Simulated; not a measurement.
DFT, HSE06, plane waves, the program's default PAW files: diamond-structure Si, atoms displaced (Si64), 64 atoms. Basis and mesh were picked for this test and aren't claimed converged.

Input:
```yaml
crystal:
  lattice:
    - [10.862, 0.0, 0.0]
    - [0.0, 10.862, 0.0]
    - [0.0, 0.0, 10.862]
  atoms:
    - { symbol: Si, position: [0.001389, 0.996375, 0.000039] }
    - { symbol: Si, position: [0.129303, 0.12369, 0.129899] }
    - { symbol: Si, position: [0.997929, 0.247701, 0.251185] }
    - { symbol: Si, position: [0.125008, 0.375147, 0.37695] }
    - { symbol: Si, position: [0.249867, 0.003965, 0.249356] }
    - { symbol: Si, position: [0.374248, 0.126805, 0.376184] }
    - { symbol: Si, position: [0.246493, 0.251766, 0.998593] }
... (54 lines of coordinates left out) ...
    - { symbol: Si, position: [0.870359, 0.628433, 0.878081] }
    - { symbol: Si, position: [0.747269, 0.753144, 0.49751] }
    - { symbol: Si, position: [0.874036, 0.876508, 0.626731] }
kpoints:
  mp_grid: { grid: [1, 1, 1] }
hamiltonian:
  xc: hse06
  pseudopotentials: { kind: paw }
scf:
  occupations: { method: fixed }
output:
  forces: true
```

The program reports k-points after symmetry: 1, bands at the start: 192, electrons: 256, plane waves at Γ: 25173, cutoff (eV): 420, FFT grid: 75×75×75, symmetry operations: 1.

Machine: one whole node, Arm Neoverse V2, 96 cores on 1 socket, no SMT, 1 L3 cache group; 94 cores' worth of CPU time may be used.

Times are wall-clock medians of two to five runs, from launch to exit, with nothing else on the machine. Processes are pinned to neighbouring cores unless said otherwise. The build: release build for Arm (Neoverse V2), one process with threads; another build can shift the numbers. Scratch files lie in a memory file system.

```json
[
 {"cores": "8", "layout": "8 threads", "wall time": "34 s", "speed-up over 8": "1.0×", "efficiency": "100 %", "core-seconds": "270"},
 {"cores": "16", "layout": "16 threads", "wall time": "19 s", "speed-up over 8": "1.8×", "efficiency": "89 %", "core-seconds": "300"},
 {"cores": "24", "layout": "24 threads", "wall time": "15 s", "speed-up over 8": "2.3×", "efficiency": "77 %", "core-seconds": "350"},
 {"cores": "32", "layout": "32 threads", "wall time": "12 s", "speed-up over 8": "2.8×", "efficiency": "69 %", "core-seconds": "390"},
 {"cores": "48", "layout": "48 threads", "wall time": "10 s", "speed-up over 8": "3.3×", "efficiency": "55 %", "core-seconds": "490"},
 {"cores": "64", "layout": "64 threads", "wall time": "8.9 s", "speed-up over 8": "3.8×", "efficiency": "48 %", "core-seconds": "570"},
 {"cores": "88", "layout": "88 threads", "wall time": "8.3 s", "speed-up over 8": "4.1×", "efficiency": "37 %", "core-seconds": "730"}
]
```

Efficiency, counted from 8 cores, is near one half at 64 cores. The time no longer falls beyond 64 cores (8.9 s; the least measured is 8.3 s on 88, level within 8 % or the scatter of repeats). The largest part on 88 cores, band solves (diag), takes 18 s on 8 and 4.4 s there.
